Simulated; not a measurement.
A bare Ta wire along [111], 7 atoms a period, relaxed period 2.753 Å, atoms relaxed at each strain.

```
strain  energy (meV a period)  axial force (nN)
------  ---------------------  ----------------
-0.015                  +27.8             -2.21
+0.015                  +26.4             +1.91
```

Level of theory: PBE (plane waves to 420 eV, PAW). Mesh 1×1×22. No spin polarisation, so a magnetic state wasn't tested. It repeats along c; a and b span vacuum. An idealised model, cut from the bulk lattice. Symmetry and one short period hold its shape; lower forms weren't sought. Values not marked SOC lack spin–orbit coupling. Buckling under compression is shut out by symmetry and the short period. Energies are free energies at a Fermi–Dirac width of 0.05 eV, from the unstrained cell.

Largest distance between nuclei across the axis 5.2 Å.

Problem. Work out the axial stiffness dF/dε in two ways, and what it means for a modulus.

Solution. From the forces: (+1.91 − (-2.21))/0.030 = 137 nN. From the energies: (E₊ + E₋)/(ε² c) = 0.0542 eV/(0.015² × 2.753 Å) = 87.5 eV/Å = 140 nN. The two agree to within 3 %. A modulus needs an area, which is a convention at this size: a disc as wide as the nuclei (5.2 Å) gives 645 GPa, one 2.5 Å wider 294 GPa.
